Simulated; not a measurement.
N on the C site in metastable C (P6_3/mmc): one set of geometries, relaxed with PBE, evaluated (PAW, plane waves to 420 eV, 500 eV under r2SCAN) with PBE, r2SCAN.

Set-up: 128-site cell; 2×2×2 Γ-centred k-points; start: the C site; charged states image-corrected; not converged in cell size; flagged in the runs: a doubtful potential alignment, a host whose relaxation on this sampling wasn't shown to rest.

```json
[
 {"quantity": "host gap (eV)", "PBE": "3.35", "r2SCAN": "3.63"},
 {"quantity": "ε(+1/0) above the VBM (eV)", "PBE": "2.37", "r2SCAN": "2.33"},
 {"quantity": "neutral formation energy against graphite, N2 molecule in a box (eV)", "PBE": "3.71", "r2SCAN": "3.63"},
 {"quantity": "largest moment on one atom at charge 0 (μB)", "PBE": "0.28", "r2SCAN": "0.32"}
]
```

PBE narrows the gap by 0.28 eV against r2SCAN, the highest level run, and puts the level shown 0.040 eV higher above the valence-band maximum (from the rounded values).

The program is a code for electronic structure.
